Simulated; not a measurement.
Cell and atoms of amorphous Ga₂₈O₄₂:

```xyz
70
Lattice="9.1006 -0.0112 0.2278 -0.0112 9.9330 0.1341 0.2278 0.1341 10.0759" Properties=species:S:1:pos:R:3 pbc="T T T"
Ga     6.7064     7.1068     6.2538
Ga     8.0639     9.1683     4.0015
Ga     5.3072     4.3050     7.2974
Ga     7.0096     4.6372    10.1680
Ga     7.8827     1.8822     9.1739
Ga     5.4274     3.3024     2.7105
Ga     7.9258     3.9137     4.3813
Ga     2.0960     5.0156     8.2191
Ga     2.2109     8.9845     2.0611
Ga     0.8065     1.6940     3.2403
Ga     6.4620     9.3009     8.8957
Ga     4.0670     3.8383    10.1713
Ga     6.8249     1.5282     6.2243
Ga     1.7843     2.1182     0.2329
Ga     6.3381     7.2835     1.5770
Ga     0.8105     7.0222     4.5182
Ga     3.5575     6.9425     6.6845
Ga     1.1571     2.0190     6.1486
Ga     8.5167     7.1189     9.0293
Ga     6.7371     0.6939     1.8510
Ga     3.9316     1.1193     7.6107
Ga     4.8584     0.2336     4.1737
Ga     1.5887     4.2887     4.0549
Ga     8.6095     4.4431     7.1792
Ga     3.8253     8.1474     9.7026
Ga     1.1457     9.8465     9.0417
Ga     2.3450     9.4760     5.2343
Ga     3.7180     5.9964     2.4544
O      5.3356     2.4314     7.0449
O      1.9894     7.7450     5.8627
O      2.3849     5.8826     3.7719
O      7.5694     0.7086     7.7276
O      3.7999     0.5966     5.6840
O      3.8308     4.0300     1.9604
O      6.7214     0.8136    10.1246
O      0.1168     5.1973     4.9880
O      0.7554     0.5227     4.8681
O      6.7597     8.7811     2.6041
O      1.9484     1.2254     1.8743
O      0.4159     5.8929     7.8926
O      2.1056     2.6519     4.5996
O      5.5346     6.0081     2.5959
O      5.0021     7.4514     5.7424
O      6.5574     0.1540     5.0047
O      8.2535     0.9017     2.9464
O      6.6574     3.1929     1.3336
O      5.6438     8.1515    10.2395
O      8.1043     7.6522     5.1227
O      2.2114     4.2289     9.9531
O      0.2063     3.5276     2.9359
O      8.9040     8.7378     9.6969
O      8.2798     2.7408     5.9323
O      4.6551     9.4558     8.3208
O      7.5296     6.1436     0.4945
O      2.5418     9.4833    10.2258
O      0.7217     8.3481     3.1207
O      6.8512     5.2061     6.6748
O      3.6670     2.1568     9.3555
O      3.0088     6.9531     8.4851
O      3.3520     9.1996     3.6112
O      3.0142     7.3086     1.3858
O      6.1551     3.6796     4.3379
O      5.3287     4.7556     9.2116
O      7.7914     3.6630     8.7665
O      3.5855     4.9906     6.8944
O      0.4731     1.5477     9.6188
O      7.1248     7.7512     7.9422
O      1.1852     3.5577     7.2256
O      5.2262     1.3890     2.7454
O      1.9610     0.7249     7.3951
```

Method: PBE, scalar-relativistic without spin-orbit coupling (plane waves to 420 eV, PAW).

The cell was made by melting and quenching with the CHGNet potential and then relaxed with DFT. O atoms were pushed apart under 1.9 Å during the dynamics, to hinder bonds among them. The hot cell started wider than the set density and was brought back towards it in steps. It is the lowest in DFT energy of 2 quenches. It is a model cell: composition and starting density were chosen by hand, and all elements were melted together. No dispersion term was used. A short ab initio anneal came between quench and relaxation. Its density started from a set value of 4.73 and ended at 4.79 g/cm³. The quench (nominally 350 K/ps over its main leg) was far faster than any real one, so the model tends to hold more defects than a real film. A cell of this size samples the disorder only roughly. Volume and shape were free in the relaxation.

Bonds are counted up to Ga-Ga 2.68 Å, Ga-O 2.32 Å, O-O 1.58 Å. Two cations that share two anions don't count as bonded, nor two that share one unless they lie closer than Ga-Ga 2.61 Å.

Question: Give the coordination numbers, mean bond lengths and angles.

Answer: 
```yaml
Mean coordination of Ga by anions: 4.39 (18 with 4, 9 with 5, 1 with 6)
Mean coordination of O: 2.93 (5 with 2, 35 with 3, 2 with 4)
Mean Ga-O bond: 1.925 Å (spread 0.085 Å, 123 counted)
Bond angle at Ga: mean 107.6°, spread 21.1°
Bond angle at O: mean 114.5°, spread 15.4°
```

Question: List the pairs of like atoms that count as bonded by the rules above.

Answer: There are none by these rules.

Question: What Bader charges do the atoms carry, from a run on the zone centre alone?

Answer: Means (range): Ga +1.86 e (+1.78 to +1.91), O -1.24 e (-1.27 to -1.18).
```csv
atom,charge (e)
Ga1,+1.88
Ga2,+1.90
Ga3,+1.86
Ga4,+1.84
Ga5,+1.87
Ga6,+1.85
Ga7,+1.80
Ga8,+1.87
Ga9,+1.89
Ga10,+1.85
Ga11,+1.90
Ga12,+1.78
Ga13,+1.84
Ga14,+1.83
Ga15,+1.86
Ga16,+1.88
Ga17,+1.82
Ga18,+1.86
Ga19,+1.86
Ga20,+1.88
Ga21,+1.89
Ga22,+1.87
Ga23,+1.81
Ga24,+1.91
Ga25,+1.90
Ga26,+1.84
Ga27,+1.82
Ga28,+1.84
O29,-1.23
O30,-1.24
O31,-1.23
O32,-1.25
O33,-1.23
O34,-1.23
O35,-1.22
O36,-1.25
O37,-1.23
O38,-1.26
O39,-1.21
O40,-1.25
O41,-1.21
O42,-1.22
O43,-1.21
O44,-1.23
O45,-1.25
O46,-1.26
O47,-1.26
O48,-1.24
O49,-1.21
O50,-1.21
O51,-1.23
O52,-1.27
O53,-1.25
O54,-1.23
O55,-1.24
O56,-1.24
O57,-1.24
O58,-1.22
O59,-1.24
O60,-1.24
O61,-1.25
O62,-1.18
O63,-1.24
O64,-1.27
O65,-1.22
O66,-1.27
O67,-1.26
O68,-1.25
O69,-1.24
O70,-1.24
```
